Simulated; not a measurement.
We consider AlN (Fm-3m, No. 225, 2 atoms in the cell; start mp-1330; rocksalt, the high-pressure phase; wurtzite is the stable one at ambient pressure), described by PBE0 form with 20 % exact exchange (PAW).

Run with plane-wave cutoff 460 eV, 10×10×10 k mesh, Fermi–Dirac smearing 0.01 eV, scalar-relativistic PAW data made under PBE.

The cell is the one relaxed with PBEsol. Conventional cell: a = 4.0453 Å, b = 4.0453 Å, c = 4.0453 Å, α = 90.00°, β = 90.00°, γ = 90.00°.

```yaml
crystal:
  lattice:
    - [0.00000, 2.02265, 2.02265]
    - [2.02265, 0.00000, 2.02265]
    - [2.02265, 2.02265, 0.00000]
  atoms:
    - { symbol: Al, position: [0.50000, 0.50000, 0.50000] }
    - { symbol: N, position: [0.00000, 0.00000, 0.00000] }
```

Question: List the 5 lowest band energies at Γ above −25 eV (eV, relative to the valence band maximum), grouping those that round alike.

Answer: At Γ: -18.88, 0.00 (×3), 7.45.

Note: the run warned that its exchange threshold was loose for the stress; cell and atoms aren't relaxed at this level (pressure -1.5 GPa).

A start named mp-… is a Materials Project structure.
